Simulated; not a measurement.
SiGe (P6₃mc, No. 186; start mp-978534) was calculated with G0W0@HSE06 (plane waves, hard PAW, contour deformation).

The cell is the one relaxed with PBEsol. Conventional cell: a = 3.9063 Å, b = 3.9063 Å, c = 6.4283 Å, α = 90.00°, β = 90.00°, γ = 120.00°.

The quasiparticle gap at Γ at a fixed k mesh 3×3×2:

| response cutoff | value (eV) |
|---|---|
| 150 eV, 651 empty bands | 1.325 |
| 200 eV, 1002 empty bands | 1.336 |
| 250 eV, 1401 empty bands | 1.342 |
| 300 eV, 1841 empty bands | 1.345 |

Problem. Taking the value to converge with the response cutoff E as E^(−3/2), extrapolate from the last two rows.

Solution. With y = y∞ + c/w and weights w = 3953 and 5196 for the last two rows, y∞ = (w2 y2 − w1 y1)/(w2 − w1) = (5196 × 1.345 − 3953 × 1.342)/1243 = 1.355 eV, which lies 0.010 beyond the last row. Successive pairs of rows give 1.356, 1.357, 1.355. The limit also hangs on the law assumed, so its last digits aren't firm.

The other settings are not extrapolated, so this is the limit in one setting alone.

Spin–orbit coupling is not included.

Note: filled d or f shells below the valence bands can shift G0W0 gaps through exchange with them, which wasn't tested here. Note: GW on a hybrid start was not checked against another program.

A start named mp-… is a Materials Project structure, which can be a computed phase never made.
